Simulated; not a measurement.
A working input for HfSi₂ (Cmcm, 6 atoms in the cell) (DFT, PBE, plane waves, default PAW files):

Input:
```yaml
crystal:
  lattice:
    - [1.781999, -7.130327, 0.000000]
    - [1.781999, 7.130327, 0.000000]
    - [0.000000, 0.000000, 3.565787]
  atoms:
    - { symbol: Hf, position_ang: [1.781999, -5.622405, 0.891447] }
    - { symbol: Hf, position_ang: [1.781999, 5.622405, 2.674340] }
    - { symbol: Si, position_ang: [1.781999, 3.562169, 0.891447] }
    - { symbol: Si, position_ang: [1.781999, -3.562169, 2.674340] }
    - { symbol: Si, position_ang: [1.781999, 0.753390, 2.674340] }
    - { symbol: Si, position_ang: [1.781999, -0.753390, 0.891447] }
kpoints:
  mp_grid:
    grid: [11, 11, 11]
hamiltonian:
  xc: pbe
  pseudopotentials:
    kind: paw
scf:
  occupations:
    method: gaussian
    width: 0.272
output:
  forces: true
  eigenvalues: true
  stress: true
```

The run converged in 8 iterations: free energy E − TS (on the zero of these files) -33989.0529 eV; Fermi level (on the code's own zero) 16.92 eV; pressure 13.38 GPa; largest force (vector length) 0.408 eV/Å. Each of these slips is then made, one at a time:

(1)
```diff
+  max_iter: 3
```

(2)
```diff
-    grid: [11, 11, 11]
+    grid: [1, 1, 1]
```

What happens in each case?


(1) An iteration limit that is too low. The run ended unconverged after 3 iterations.
```
did not converge after 3 iterations: dr2 = 2.41e-4 (threshold 1.00e-7), under the density mixer `msr1`, which `scf.mixing.algorithm: auto` chose by the deck's other keys (type `scf.mixing.algorithm: msr1` to keep it); raise `scf.max_iter`, which need not help a stalled SCF, or adjust the mixing (`scf.mixing`) or, under a smearing, its width (`scf.o [...]
```

(2) A single k-point for a small metallic cell. The run converged in 9 iterations without an error; against the sound input the free energy rises by 1.79 eV/atom, the pressure goes from 13.38 to 28.15 GPa and the largest force goes from 0.408 to 5.921 eV/Å.

The starting cell comes from a database of computed structures (which also holds hypothetical and non-ambient phases and stackings), without a prior relaxation at this level. Its lattice was rescaled by a random factor within 2.5 % of one. In the base run, with a pressure of about 13 GPa the cell is away from its equilibrium volume at this level. The program's pressure includes its estimate of the finite-basis (Pulay) stress.

Left out of this page: 1 run of the series stopped by limits of time or memory; 3 runs of the series outside the window shown, repeating another row's setting, or not comparable.
